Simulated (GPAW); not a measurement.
# Several settings converged on Cu (Fm-3m, 1 atom in the cell)

```
CELL_PARAMETERS angstrom
      0.00000     1.81042     1.81042
      1.81042     0.00000     1.81042
      1.81042     1.81042     0.00000
ATOMIC_POSITIONS crystal
  Cu 0.00000 0.00000 0.00000
```

Base method: PBE, GPAW PAW datasets PBE (gpaw-data 1.0.1) (plane waves; GPAW).

Base settings: mode = pw; ecut = 800 eV; xc = PBE; kpts = 10 10 10; mesh shift (steps) = 0 0 0; occupations.name = methfessel-paxton; occupations.width = 0.1 eV; occupations.order = 0; nbands = -9; convergence.forces = 0.001 eV/Å.

**The width of Gaussian smearing**

In this ladder: kpts = 16 16 16.

Narrow widths need finer meshes than wide ones, so the last steps can hold mesh noise.

Only quantities that move along the ladder and can be compared are tabulated; pressure is left out, as mesh noise rules it at narrow widths, and so are forces, which are zero by symmetry.

| occupations.width | free energy less the last step's (meV/atom) | energy extrapolated to zero width less the last step's (meV/atom) |
|---|---|---|
| 1 eV | -78.22 | 8.27 |
| 0.5 eV | -18.83 | -0.33 |
| 0.3 eV | -6.73 | -0.06 |
| 0.2 eV | -2.91 | -0.12 |
| 0.1 eV | -0.63 | -0.06 |
| 0.05 eV | 0.00 | 0.00 |

Widest occupations.width that holds the free energy within 5 meV/atom of the last step, with all finer ones: 0.2 eV; the step before is off by 6.7 meV/atom.

Widest occupations.width that holds the energy extrapolated to zero width within 2 meV/atom of the last step, with all finer ones: 0.5 eV; the step before is off by 8.3 meV/atom.

The extrapolation to zero width removes most of the smearing's effect on the energy.

**The setting conv density**

In this ladder: convergence.forces = default. Moved along: convergence.energy, convergence.eigenstates.

The mesh stays at the base's, so the ladder's end is converged at best in this setting alone.

Only quantities that move along the ladder and can be compared are tabulated.

| convergence.density | pressure (GPa) |
|---|---|
| 0.01 e/electron | 1.50 |
| 0.001 e/electron | 1.89 |
| 0.0001 e/electron | 1.89 |
| 1e-06 e/electron | 1.92 |
| 1e-07 e/electron | 1.92 |

Coarsest convergence.density that holds the pressure within 0.1 GPa of the last step, with all finer ones: 0.001 e/electron; the step before is off by 0.42 GPa.

On the base run: the starting cell has typed, rounded lattice constants, without a prior relaxation at this level. Its lattice was rescaled by up to half a per cent. Spin polarisation is off.

Left out of this page: 2 runs of the series outside the window shown, repeating another row's setting, or not comparable.
